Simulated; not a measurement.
A (0001) superlattice of 4 layers of GaN and 4 of InN (both in the wurtzite type), in-plane lattice that of GaN; the cell holds Ga4N8In4. The layers are 10.5 Å (GaN) and 12.4 Å (InN) thick, and the averaged potential energy of an electron has a slope of +10.0 MV/cm × e in GaN.

All values below come from PBE (plane waves to 420 eV, PAW). Spin–orbit coupling is left out. PBE leaves no gap in this superlattice or in the strained InN, so free carriers can screen part of the fields. Its k-point mesh 12×12×2, Fermi–Dirac width 0.01 eV.

Task: What slope does periodicity ask of InN, and what drop builds up across GaN?

Result: The potential must return over a period, so the slope in InN is −(+10.0) × 10.5 / 12.4 = -8.5 MV/cm × e if the steps at the two interfaces cancel; the supercell shows -7.5. The drop across GaN is 1.05 eV.
